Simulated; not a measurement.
CaF2, element substitutions

Start from CaF$_{2}$ (space group Pmc2_1, No. 26; a cell from a computed database, its experimental status unchecked).

```xyz
6
Lattice="3.4697 0.0000 0.0000 0.0000 4.1055 0.0000 0.0000 0.0000 5.8761" Properties=species:S:1:pos:R:3 pbc="T T T"
Ca     0.0000     0.5916     4.1258
Ca     0.0000     3.5139     1.1877
F      1.7348     0.3636     5.7556
F      1.7348     3.7419     2.8176
F      0.0000     2.5965     5.0027
F      0.0000     1.5089     2.0646
```

Each row replaces one element on all its sites; cell and atoms are relaxed.

The values are results of PBEsol (plane waves to 420 eV, PAW, scalar-relativistic without spin-orbit coupling), not measurements.

| case | band gap | shortest interatomic distance |
|---|---|---|
| base | 6.32 eV | 2.188 Å |
| F → O | zero | 1.857 Å |
| Ca → Mg | 5.81 eV | 1.898 Å |
| Ca → Be | ? | ? |

**Question.** Some entries are withheld; estimate them.

**Answer.** 
- Ca → Be, band gap: 8.39 eV
- Ca → Be, shortest interatomic distance: 1.573 Å

Whether these cells are dynamically stable was not tested. As relaxed here, CaO2, MgF2 and BeF2 are hypothetical phases, not in the database extracts checked. The final runs are not spin-polarised. CaO2 (to Pmma), MgF2 and BeF2 (to P-4m2) changed shape or symmetry markedly on relaxing and may have left the parent's structure type. The zero or small gap of CaO2 can change with the level of theory.

The program is an electronic-structure code.
